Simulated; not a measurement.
System: Rh-vacancy pair (Rh on one host Cu site, one Cu site vacant) in fcc Cu (neutral cell). The step: direct exchange of Rh with the vacancy (Rh-vacancy distance between ideal sites 2.57 Å throughout); the atom moves 2.44 Å along (0.00, 0.48, 0.48) of the unit cell; the moving atom starts with neighbours 4 Cu at 2.56, 2 Cu at 2.59, 5 Cu at 2.62 Å and ends with 4 Cu at 2.56, 2 Cu at 2.59, 5 Cu at 2.62 Å. DFT values are from the program (plane-wave PAW, 420 eV unless said) in a cell of 32 host sites, spin-restricted, static, with no finite-size correction. Forms of the defect that were not tried may lie lower. For the PBE band: the saddle point's order was not checked, and it lies on a symmetry element of the cell, where a band can be held.

| Level | Forward barrier (eV) | Cost of the band or of the saddle's single point |
|---|---|---|
| CHGNet universal potential (has no charge state), its own band | 0.71 | - |
| PBE, a 2×2×2 k-point mesh shifted by half a step, band relaxed | 0.88 | about 30 core-minutes (a rough figure) |
| PBE, a 4×4×4 k-point mesh shifted by half a step, same geometries | 1.03 | around 10 core-minutes (rough) |
| r2SCAN at 500 eV, a 2×2×2 k-point mesh shifted by half a step, same geometries | (withheld) | roughly 5 core-minutes |

Task: Complete the blanks.

Result: 
- r2SCAN at 500 eV, a 2×2×2 k-point mesh shifted by half a step, same geometries, Forward barrier (eV): 0.91

The program is an electronic-structure code.
